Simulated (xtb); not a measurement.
xtb 6.7.1, GFN2-xTB: Mn(acac)(hfac), charge 0, multiplicity 6, 29 atoms. The geometry is a generated start, not checked to be a minimum at this level.

```
Quantity                                                                                                       Result
------------------------  -------------------------------------------------------------------------------------------
method                                                                                                       GFN2-xTB
--acc                                                                                                     1 (default)
--etemp (K)                                                                                             300 (default)
detailed input (--input)  none: ANC optimiser, Lindh (1995) Hessian, microcycle=20, maxdispl=1.0, hlow=0.01 (default)
basis functions                                                                                                    98
valence electrons                                                                                                 121
```

```xyz
29

Mn    -0.1425    -0.2817    -0.5601
C     -4.4009    -0.1447     0.1432
C     -3.0170     0.3482    -0.1910
C     -2.8297     1.7141    -0.4474
C     -1.5991     2.3033    -0.7750
C     -1.5461     3.7885    -1.0210
O     -0.5065     1.6712    -0.8824
O     -2.0930    -0.5196    -0.2148
H     -5.1620     0.5906    -0.0928
H     -4.5944    -1.0704    -0.3939
H     -4.4393    -0.3711     1.2080
H     -3.6937     2.3560    -0.3985
H     -0.9707     3.9836    -1.9231
H     -2.5355     4.2230    -1.1071
H     -1.0177     4.2567    -0.1915
F      3.4504    -1.7877    -2.9125
C      3.2872    -2.5136    -1.7993
F      4.5079    -2.7640    -1.3143
F      2.7749    -3.6943    -2.1807
C      2.3638    -1.8005    -0.7984
C      2.7879    -1.6817     0.5346
C      2.0362    -1.0017     1.4905
C      2.6853    -0.9358     2.8911
F      1.9098    -0.3260     3.7827
F      2.9542    -2.1623     3.3697
F      3.8552    -0.2778     2.8651
O      0.9226    -0.4288     1.3707
O      1.2775    -1.3672    -1.2739
H      3.7354    -2.1062     0.8222
```

Charge 0 and multiplicity 6 are set for this test and not shown to be the ground state. GFN-xTB has no spin term: --uhf 5 sets the occupations alone.

The structure is relaxed from this start with --opt LEVEL for the levels crude, sloppy, loose, lax, normal, tight, vtight, extreme, once each. Up to the end of the extreme run atoms move by at most 0.92 Å along an axis.

Question: Choose the cheapest level whose final energy lies within 20 meV of that of extreme.

Answer: normal: 44 cycles against 68, ending 0.86 meV above.

```json
[
 {"level": "crude", "cycles": "1", "energy above the extreme run (meV)": "31", "gradient norm (eV/Å)": "0.089"},
 {"level": "sloppy", "cycles": "1", "energy above the extreme run (meV)": "31", "gradient norm (eV/Å)": "0.089"},
 {"level": "loose", "cycles": "1", "energy above the extreme run (meV)": "31", "gradient norm (eV/Å)": "0.089"},
 {"level": "lax", "cycles": "1", "energy above the extreme run (meV)": "31", "gradient norm (eV/Å)": "0.089"},
 {"level": "normal", "cycles": "44", "energy above the extreme run (meV)": "0.86", "gradient norm (eV/Å)": "0.027"},
 {"level": "tight", "cycles": "54", "energy above the extreme run (meV)": "0.15", "gradient norm (eV/Å)": "0.015"},
 {"level": "vtight", "cycles": "68", "energy above the extreme run (meV)": "under 0.01", "gradient norm (eV/Å)": "0.0021"},
 {"level": "extreme", "cycles": "68", "energy above the extreme run (meV)": "—", "gradient norm (eV/Å)": "0.0021"}
]
```
